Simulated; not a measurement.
For 1T (CdI2-type) MgBr2, LDA (plane waves, PAW) gives:

```
Item                              Value
------------------------------  -------
equilibrium lattice constant a  3.764 Å
c axis length                   6.110 Å
```

What does HSE06 (plane waves, PAW) give for the same quantities?


- lattice constant a: 3.854 Å (rises by 2.4 %)
- lattice parameter c: 7.134 Å (increases by 17 %)

Changes are worked out from the printed values.

Unless a cell is named, each level is at its own relaxed cell (LDA 24.99, HSE06 30.59 Å³/atom).

Caveats: the cell comes from a level without a dispersion term, which matters for the spacing of layers, chains or molecules (LDA, HSE06). The program's density-functional and Hartree–Fock values are scalar-relativistic unless marked +SOC, with PAW data made under PBE.
